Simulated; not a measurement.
MgSe under load (space group P6_3mc), the program with PBEsol with spin-orbit coupling, rigid bands. Condition of this run: biaxial stress xx = yy = 2 GPa (compression positive) (the target of the relaxation). Band gap 2.44 eV, N_c = 2.15e18 cm⁻³ and N_v = 2.88e19 cm⁻³ at 300 K, conductivity masses along z (a = (4.11, 0.00, 0.00) Å; b = (-2.06, 3.56, 0.00) Å; c = (0.00, 0.00, 6.95) Å) of 0.181 mₑ (electrons) and 3.38 mₑ (holes). Take k_BT = 0.02585 eV.

Q: A film of it is 5 nm thick, with its normal along the direction named. Estimate the confinement energies in an infinite well.

A: ħ²π²/(2m t²) = 0.376 eV·nm²/(m/mₑ × t²) gives 83.1 meV for electrons and 4.45 meV for holes, so the gap would widen to about 2.53 eV. Finite barriers and nonparabolic bands lower this, and with several valleys or bands the heaviest mass along the normal sets the lowest level, not this average.

Q: Find the intrinsic carrier density and the intrinsic Fermi level.

A: n_i = √(N_c N_v) exp(−E_g/2k_BT) = 7.87e18 × exp(−47.19) = 2.5e-2 cm⁻³. The level lies (k_BT/2) ln(N_v/N_c) = 34 meV from mid-gap (positive towards the conduction band). Each 0.1 eV added to the gap lowers n_i by a factor of 6.9.

Q: What thermal injection velocity √(2k_BT/πm) limits a ballistic channel along the direction named?

A: 1.26e7 cm/s for electrons and 2.93e6 cm/s for holes, a ratio of √(m_h/m_e) = 4.32, for dilute carriers.

Rigid bands with the computed gap; masses take one relaxation time for all states.
